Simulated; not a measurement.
The reference is HfN in the rock salt structure (space group Fm-3m, No. 225; a = 4.548 Å; relaxed with 0.1 eV smearing). Axes: x, y, z lie along the cube axes.

All numbers come from PBE (PAW, without spin-orbit coupling), earlier PAW set.

Base values:

| Property | Result |
|---|---|
| Volume per atom | 11.76 Å³ |

The change: biaxial strain +0.70 %, plane normal [001], relaxed out of plane (Cartesian); in-plane vectors clamped, the third vector and the atoms free.

What happens to the volume per atom?

The volume per atom goes up by 0.13 Å³, from 11.76 Å³ to 11.89 Å³.

Whether these cells are dynamically stable was not tested. All final runs are without spin polarisation. An odd electron count without spin: HfN.
